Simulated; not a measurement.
**WS2: response to strain**

The reference is WS$_{2}$ (space group P6_3/mmc, No. 194; a = 3.154 Å, c = 12.141 Å; layered, stacked along the Cartesian z axis). Axes: x lies along a and z along c of the hexagonal cell.

Strains are applied to the cell and any free atomic positions relax; under biaxial strain the out-of-plane vector relaxes too.

Calculations: PBE-D3(BJ), without spin-orbit coupling.

Notes on the quantities. in-plane stress: mean in-plane stress (compression positive).

| case | electron mass | ratio −ε⊥/ε∥ | in-plane stress |
|---|---|---|---|
| biaxial strain −3.00 %, plane normal [001], relaxed out of plane | 0.37 mₑ out of plane, 0.44 mₑ in plane (off the special points) | 0.33 | +10.2 GPa |
| biaxial strain −2.40 %, plane normal [001], relaxed out of plane | 0.38 mₑ out of plane, 0.45 mₑ in plane (off the special points) | 0.33 | +7.9 GPa |
| biaxial strain −1.80 %, plane normal [001], relaxed out of plane | 0.39 mₑ out of plane, 0.50 mₑ in plane (off the special points) | 0.32 | +5.8 GPa |
| biaxial strain −1.20 %, plane normal [001], relaxed out of plane | 0.41 mₑ out of plane, 0.51 mₑ in plane (off the special points) | 0.31 | +3.8 GPa |
| biaxial strain −0.60 %, plane normal [001], relaxed out of plane | 0.43 mₑ out of plane, 0.52 mₑ in plane (off the special points) | – | +1.9 GPa |

With W present, leaving out spin-orbit coupling can change the band edges. The levels and masses belong to the bands next to the band gap. Effective masses come from finite differences of ±0.01 Å⁻¹. Whether these cells are dynamically stable was not tested.
